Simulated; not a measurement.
The reference is AlRu in the CsCl type structure (space group Pm-3m, No. 221; a = 2.9825 Å). Axes: x, y, z lie along the cube axes.

Structures relaxed with plane-wave PAW DFT at the r2SCAN level (unnamed code 500 eV), without spin-orbit coupling.

Base:

Simulated powder pattern, Mo Kα, λ = 0.71073 Å (kinematic, ideal powder, no thermal factors, no anomalous dispersion; the 14 strongest lines at most, above 2 %, up to 2θ = 40°):

```json
[
 {"2θ (°)": "13.69", "I/Imax (%)": "44", "hkl": "(100)"},
 {"2θ (°)": "19.40", "I/Imax (%)": "100", "hkl": "(110)"},
 {"2θ (°)": "23.82", "I/Imax (%)": "13", "hkl": "(111)"},
 {"2θ (°)": "27.57", "I/Imax (%)": "18", "hkl": "(200)"},
 {"2θ (°)": "30.90", "I/Imax (%)": "17", "hkl": "(210)"},
 {"2θ (°)": "33.94", "I/Imax (%)": "36", "hkl": "(211)"},
 {"2θ (°)": "39.39", "I/Imax (%)": "11", "hkl": "(220)"}
]
```

Perturbation: strain tensor (xx, yy, zz, yz, xz, xy) = (−0.46, −2.35, +0.87, +0.05, +1.51, +1.18) %; the atoms relax in the strained cell.

### Question
Predict the new powder pattern.

### Answer

Simulated powder pattern, Mo Kα, λ = 0.71073 Å (kinematic, ideal powder, no thermal factors, no anomalous dispersion; the 14 strongest lines at most, above 2 %, up to 2θ = 40°):

```
2θ (°)  I/Imax (%)       hkl
------  ----------  --------
13.57           46     (001)
13.76           44     (100)
14.02           42     (010)
19.08           54     (101)
19.45           51     (110)
19.56          100     (011)
19.66           49  (1 0 -1)
19.93           47  (1 -1 0)
23.55          9.9     (111)
27.34           19     (002)
27.72           18     (200)
28.26           17     (020)
33.42          9.8     (112)
33.51          9.7     (211)
```

The indices refer to the base's conventional cell; one index is shown for lines that coincide. The space group is now P-1 (No. 2).

Whether these cells are dynamically stable was not tested. The final runs are not spin-polarised.
